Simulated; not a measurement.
Structure of amorphous silicon oxynitride (Si24O36N8) (periodic cell):

```
CELL_PARAMETERS angstrom
      9.84531     0.00000     0.00000
      0.00000     9.84531     0.00000
      0.00000     0.00000     9.84531
ATOMIC_POSITIONS crystal
  Si 0.36311 0.42174 0.97251
  Si 0.19015 0.82390 0.10788
  Si 0.14635 0.86108 0.78976
  Si 0.43917 0.65791 0.46612
  Si 0.82636 0.55590 0.11272
  Si 0.88349 0.62309 0.83357
  Si 0.86036 0.87010 0.79154
  Si 0.65449 0.44041 0.87099
  Si 0.38492 0.82816 0.62611
  Si 0.05402 0.21016 0.96964
  Si 0.57511 0.94405 0.84249
  Si 0.44383 0.90798 0.30145
  Si 0.31667 0.15866 0.80142
  Si 0.16386 0.54935 0.75234
  Si 0.63245 0.68211 0.67003
  Si 0.95236 0.01065 0.20417
  Si 0.69056 0.84548 0.12887
  Si 0.13024 0.49862 0.09914
  Si 0.79669 0.16390 0.77737
  Si 0.60442 0.36952 0.14712
  Si 0.35388 0.40448 0.29819
  Si 0.60282 0.18705 0.29986
  Si 0.88682 0.17133 0.46615
  Si 0.17820 0.30159 0.54676
  O  0.49810 0.06350 0.33034
  O  0.57861 0.82772 0.24855
  O  0.60124 0.64262 0.50830
  O  0.19690 0.86613 0.94672
  O  0.98029 0.52493 0.16774
  O  0.92708 0.76739 0.91435
  O  0.18450 0.12961 0.90065
  O  0.26965 0.92562 0.69478
  O  0.94884 0.05257 0.36617
  O  0.25934 0.18998 0.64427
  O  0.18316 0.65908 0.10748
  O  0.73954 0.20856 0.39270
  O  0.83015 0.14185 0.61737
  O  0.73224 0.45685 0.20194
  O  0.01992 0.26939 0.50051
  O  0.27061 0.53474 0.88323
  O  0.05645 0.88407 0.18514
  O  0.36249 0.65763 0.61711
  O  0.68819 0.28807 0.80687
  O  0.37267 0.56184 0.35402
  O  0.59925 0.53733 0.74888
  O  0.00328 0.51874 0.78964
  O  0.78222 0.71061 0.14177
  O  0.18919 0.44612 0.62718
  O  0.00548 0.93925 0.74330
  O  0.59619 0.86769 0.99136
  O  0.93201 0.20207 0.86084
  O  0.25693 0.31953 0.40176
  O  0.08355 0.37073 0.99473
  O  0.45393 0.06089 0.83064
  O  0.79811 0.96946 0.15654
  O  0.14092 0.71041 0.72532
  O  0.32291 0.88970 0.18700
  O  0.36997 0.30211 0.86005
  O  0.65246 0.20674 0.13762
  O  0.00927 0.13713 0.11189
  N  0.79752 0.72209 0.71133
  N  0.79154 0.52359 0.94239
  N  0.53574 0.43864 0.00293
  N  0.53519 0.82607 0.71795
  N  0.74247 0.99948 0.81696
  N  0.40173 0.83193 0.45050
  N  0.28629 0.41953 0.13554
  N  0.50917 0.33610 0.29003
```

Methods: PBE, scalar-relativistic without spin-orbit coupling; r2SCAN, scalar-relativistic without spin-orbit coupling. Neutral PBE cell, which sets geometry, pressure and energy: sampling: a 2×2×2 Γ-centred mesh; Fermi-Dirac width 0.02 eV; no spin polarisation.

It comes from a melt-quench run on a machine-learned potential (CHGNet), relaxed afterwards by DFT. O and N atoms were pushed apart under 1.9 Å during the dynamics, to hinder bonds among them. The hot cell started wider than the set density and was brought back towards it in steps. It is the lowest in DFT energy of 2 quenches. It is a model cell: composition and starting density were chosen by hand, and all elements were melted together. No dispersion term was used. Its density started from a set value of 2.36 and ended at 2.37 g/cm³. Cooling (nominally 300 K/ps over its main leg) ran many orders faster than in experiment, which tends to leave more defects and strain. Values belong to this one cell and scatter from quench to quench. The volume was free in the relaxation, at fixed shape.

Task: Give the pressure and the spacing of the highest filled and lowest empty levels.

Result: 
- Pressure on a 2×2×2 Γ-centred mesh = 0.00 GPa
- Largest force and stress component on that mesh (the relaxation ran on the zone centre alone) = 0.03 eV/Å and 2.9 GPa
- Gap on a 2×2×2 Γ-centred mesh (PBE) = 4.15 eV
- Gap at the zone centre (PBE) = 4.15 eV
- Gap at the zone centre (r2SCAN) = 4.73 eV
- Distance between the nearest levels spread over more than a fifth of the atoms or a third of the atoms of their main element (six at least) (PBE, zone centre) = 4.15 eV

Task: At PBE and the zone centre, how localised are the states just below and above the Fermi level (participation number: the atoms over which a state spreads)?

Result: The highest filled state is spread over 11.8 atoms' worth, largest on N68, with weights by element (charge in smoothed Voronoi cells) N 0.61, O 0.32, Si 0.07. The lowest empty state is spread over 59.1 atoms' worth, largest on Si18, with weights by element (charge in smoothed Voronoi cells) O 0.55, Si 0.34, N 0.11.

Neighbours within Si-Si 2.60 Å, Si-O 1.90 Å, Si-N 2.00 Å, O-O 1.58 Å, O-N 1.64 Å, N-N 1.70 Å count as bonded. Two cations that share two anions don't count as bonded, nor two that share one unless they lie closer than Si-Si 2.38 Å.
